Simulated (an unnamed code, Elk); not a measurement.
An unnamed-code input for a self-consistent single point of Be (P-1, 2 atoms in the cell) (DFT, PBE, plane waves, default PAW files):

Unnamed-code input:
```yaml
# Be
crystal:
  lattice:
    - [2.264780, 0.000000, 0.000000]
    - [-1.132390, 1.961357, 0.000000]
    - [0.000000, 0.000000, 3.574100]
  atoms:
    - { symbol: Be, position: [0.332790, 0.669807, 0.750339] }
    - { symbol: Be, position: [0.667210, 0.330193, 0.249661] }
kpoints:
  mp_grid: { grid: [13, 13, 8] }
hamiltonian:
  xc: pbe
  pseudopotentials: { kind: paw }
scf:
  occupations: { method: gaussian, width: 0.272 eV }
output:
  forces: true
  eigenvalues: true
  stress: true
```

Give the Elk input for the same structure, mesh, smearing and functional.

One input that does it (others would too):

```
tasks
  0

xctype
  20

stype
  0

swidth
  0.00999582

maxscl
  100

avec
    4.2798139173    0.0000000035    0.0000000000
   -2.1399069617    3.7064275741    0.0000000000
    0.0000000000    0.0000000000    6.7540701420

sppath
  './'

atoms
  1
  'Be.in'
  2
  0.3327900000  0.6698070000  0.7503390000    0.0 0.0 0.0
  0.6672100000  0.3301930000  0.2496610000    0.0 0.0 0.0

ngridk
  13 13 8
```

Basis, cutoffs, solver keys and any potentials are the target program's own. This input uses DFT, PBE, all-electron FP-LAPW, Elk's shipped species files, default APW+lo basis.

The starting cell comes from a database of computed structures (which also holds hypothetical and non-ambient phases and stackings), without a prior relaxation at this level. Its atoms were displaced at random from the sites of space group no. 194.
